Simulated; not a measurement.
We consider C (within 0.1 Å of Fmmm, No. 69, 4 atoms in the cell; start mp-568363; another form than the element's usual one), described by PBE0 (plane waves, PAW).

Numerical settings: plane-wave cutoff 460 eV, 12×12×4 k mesh (along the axes of the cell as run), Fermi–Dirac smearing 0.01 eV, scalar-relativistic PAW data made under PBE.

The cell is the one relaxed with PBEsol, which lacks long-range dispersion: the spacing between the layers is too wide, and the level splittings that come from coupling between layers are affected. Conventional cell: a = 2.4590 Å, b = 4.2582 Å, c = 7.3552 Å, α = 90.00°, β = 90.00°, γ = 90.00°.

```
CELL_PARAMETERS angstrom
      1.22949    -2.12908     0.00000
      1.22949     2.12908     0.00000
      0.00000     0.00000     7.35521
ATOMIC_POSITIONS crystal
  C  0.08332 0.91668 0.25037
  C  0.91668 0.08332 0.74963
  C  0.41668 0.58332 0.25037
  C  0.58332 0.41668 0.74963
```

Problem. List the 10 lowest band energies at Γ above −25 eV (eV, relative to the highest filled level on the k mesh), grouping those that round alike.

Solution. At Γ: -22.47, -22.32, -9.81, -8.49, -4.25, -4.24 (×2), -4.23, 4.46, 9.72.

Note: these are graphite-like layers, for which a semimetal is expected. The run's gap of 0.32 eV on this mesh is doubtful, so the zero of energy is uncertain by a similar amount; the spacings between levels at Γ don't depend on it. The run also warned that its exchange threshold was loose for the stress; cell and atoms aren't relaxed at this level (pressure -2.8 GPa).

A start named mp-… is a Materials Project structure, which need not be a measured phase.
